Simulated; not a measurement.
## Antifluorite Li₂Se

These are B3LYP (VWN-RPA form) (plane waves, PAW) values and carry that method's errors.

Settings: plane-wave cutoff 460 eV, 8×8×8 k mesh, Fermi–Dirac smearing 0.01 eV, scalar-relativistic PAW data made under PBE.

Cell: relaxed at this level.

```
Quantity                                                                     Result
-------------------------------------------  --------------------------------------
volume per atom                                                       18.22 Å³/atom
bulk modulus                                                               33.7 GPa
lattice constant a                                                          6.024 Å
band gap                                     4.44 eV (on the SCF k mesh) (indirect)
smallest direct gap on the k points sampled                                 4.85 eV
pressure derivative B′ of the bulk modulus                                      3.9
```

Measured, for comparison: equilibrium volume per atom 18.02 Å³/atom, lattice constant a 6.002 Å (temperature not stated, no zero-point or thermal correction; as tabulated in Syrotyuk et al. (2015), arXiv:1510.06546). Computed (rounded) less measured: equilibrium volume per atom +1.1 %, lattice constant a +0.4 %.

Spin–orbit coupling is not included.

It cost around 22 core-minutes (rough) of CPU time.

The program is a code for electronic structure.
